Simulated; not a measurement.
The reference is GaN in the zinc blende structure (space group F-43m, No. 216; a = 4.4979 Å).

The other end (x = 1) is AlN in the zinc blende structure (space group F-43m, No. 216): 10.43 Å³/atom, gap 3.94 eV; this end may not be an ambient phase.

The values are results of r2SCAN (PAW; 500 eV plane waves; scalar-relativistic without spin-orbit coupling), not measurements.

Before the change:

```
Quantity                            Result
---------------------  -------------------
Band gap                           2.17 eV
Volume per atom                   11.37 Å³
Valence-band top at Γ  0.00, 0.00, 0.00 eV
```

Modification: a fraction x = 0.5 of the Ga sites is given to Al, ordered in a cell of 8 atoms (starting symmetry P-4m2) and fully relaxed.

Starting cell:

```yaml
crystal:
  lattice:
    - [0.00000, -2.21738, -2.21738]
    - [0.00000, -2.21738, 2.21738]
    - [-8.86954, 0.00000, 0.00000]
  atoms:
    - { symbol: N, position: [0.50000, 0.00000, 0.62500] }
    - { symbol: N, position: [0.00000, 0.50000, 0.37500] }
    - { symbol: N, position: [0.50000, 0.00000, 0.12500] }
    - { symbol: N, position: [0.00000, 0.50000, 0.87500] }
    - { symbol: Ga, position: [0.00000, 0.00000, 0.00000] }
    - { symbol: Al, position: [0.50000, 0.50000, 0.75000] }
    - { symbol: Al, position: [0.00000, 0.00000, 0.50000] }
    - { symbol: Ga, position: [0.50000, 0.50000, 0.25000] }
```

What happens to the band gap, volume per atom, mean first-shell distances and valence-band top at Γ?

The band gap goes up by 1.09 eV (2.17 eV → 3.26 eV); the volume per atom shrinks by 0.48 Å³ to 10.89 Å³; the mean first-shell distances is Ga–N 1.943 Å (end compound 1.948 Å), Al–N 1.897 Å (end compound 1.892 Å); the valence-band top at Γ (three highest levels, from the VBM) goes from 0.00, 0.00, 0.00 eV to 0.00, 0.00, -0.11 eV.

These are small ordered cells, not random alloys; other orderings at the same x differ. No phonon test of stability was made. This is not the structure that GaN has at room temperature and ambient pressure. This is not the structure that AlN has at room temperature and ambient pressure.
